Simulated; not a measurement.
**KTaO3: response to strain**

Take KTaO3 in the cubic perovskite structure (space group Pm-3m, No. 221; a = 3.989 Å) as the base. Axes: x, y, z lie along the cube axes.

Strains are applied to the cell and any free atomic positions relax.

Levels (PAW, earlier PAW set): r2SCAN (500 eV, no spin-orbit coupling); HSE06 (420 eV, without spin-orbit coupling).

Band gaps by level, all at the geometries relaxed with r2SCAN:

| case | r2SCAN | HSE06 |
|---|---|---|
| base | 2.64 eV | 3.59 eV |
| strain tensor (xx, yy, zz, yz, xz, xy) = (+0.46, +0.96, −1.82, −0.02, −1.37, +0.72) % | 2.56 eV | 3.50 eV |
| tensor shear ε_xy = −0.40 % | 2.63 eV | 3.57 eV |
| tensor shear ε_xz = −0.93 % | 2.60 eV | 3.55 eV |

Single points use the geometry relaxed with r2SCAN. HSE06 gaps are upper bounds (no full band path). Spin-orbit coupling, missing from the scalar runs, can matter with Ta. No phonon test of stability was made.
